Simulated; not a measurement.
A geometry from early in the relaxation of H2 on graphene, one in a 3x3 cell, started at the site 'hollow C-C-C-C-C-C'.

```xyz
20
Lattice="7.3995 0.0000 0.0000 -3.6997 6.4081 0.0000 0.0000 0.0000 19.0000" Properties=species:S:1:pos:R:3 pbc="T T T"
C      0.0000     1.4240     9.5000
C     -1.2332     3.5601     9.5000
C     -2.4665     5.6961     9.5000
C      2.4665     1.4240     9.5000
C      1.2332     3.5601     9.5000
C      0.0000     5.6961     9.5000
C      4.9330     1.4240     9.5000
C      3.6997     3.5601     9.5000
C      2.4665     5.6961     9.5000
C      1.2332     0.7120     9.5000
C      0.0000     2.8481     9.5000
C     -1.2332     4.9841     9.5000
C      3.6997     0.7120     9.5000
C      2.4665     2.8481     9.5000
C      1.2332     4.9841     9.5000
C      6.1662     0.7120     9.5000
C      4.9330     2.8481     9.5000
C      3.6997     4.9841     9.5000
H     -1.6132     2.1360    10.7200
H     -0.8532     2.1360    10.7200
```

Set-up: 20 atoms; mesh 4x4x1; 0.05 eV smearing; dipole correction on; one frame; no symmetry held; no spin, no spin-orbit, no U.

Problem. Which of the free atoms feel forces over three tenths of the largest in PBE with D3(BJ) dispersion run with an electronic-structure code, and what are they? Held atoms (counted from 1): 5.

Solution. 

| atom | Fx (eV/Å) | Fy | Fz |
|---|---|---|---|
| H19 | 0.57 | 0.00 | 3.84 |
| H20 | -0.57 | 0.00 | 3.84 |
| C2 | 0.00 | 1.22 | -1.39 |
| C16 | 0.00 | -1.22 | -1.39 |
| C1 | 0.68 | -0.71 | -1.19 |
| C7 | -0.68 | -0.71 | -1.19 |
| C11 | 0.68 | 0.71 | -1.19 |
| C17 | -0.68 | 0.71 | -1.19 |
